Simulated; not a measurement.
## V3Ge: response to strain

Base system: V₃Ge in the A15 (Cr3Si type) structure (space group Pm-3n, No. 223; a = 4.705 Å). Axes: x, y, z lie along the cube axes.

Strains are applied to the cell and any free atomic positions relax; under biaxial strain the out-of-plane vector relaxes too.

Calculations: unnamed code, PBEsol, PAW, cutoff 420 eV, no spin-orbit coupling.

Notes on the quantities. pressure: mean of the normal stresses, compression positive; energy relative to the base: free energy F.

```json
[
 {"change": "base", "pressure": "0.0 GPa", "space group": "Pm-3n (No. 223)", "volume per atom": "13.02 Å³", "energy relative to the base": "0 meV/atom"},
 {"change": "biaxial strain +4.11 %, plane normal [001], relaxed out of plane", "pressure": "-8.1 GPa", "space group": "P4_2/mmc (No. 131)", "volume per atom": "13.65 Å³", "energy relative to the base": "+39 meV/atom"},
 {"change": "biaxial strain −0.99 %, plane normal [110], relaxed out of plane", "pressure": "1.7 GPa", "space group": "Cccm (No. 66)", "volume per atom": "12.91 Å³", "energy relative to the base": "+1.9 meV/atom"},
 {"change": "uniaxial strain ε_zz = −1.49 %", "pressure": "3.1 GPa", "space group": "P4_2/mmc (No. 131)", "volume per atom": "12.82 Å³", "energy relative to the base": "+2.3 meV/atom"},
 {"change": "tensor shear ε_xz = +0.83 %", "pressure": "0.0 GPa", "space group": "Cccm (No. 66)", "volume per atom": "13.01 Å³", "energy relative to the base": "+0.6 meV/atom"}
]
```

Without a gap, meshes like the base's 10×10×10 leave anisotropic stresses uncertain by several tenths of a GPa, and small strain energies with them. Whether these cells are dynamically stable was not tested. Starting moments died away, wholly or in part, for the base; another magnetic solution may exist. The final runs are not spin-polarised.
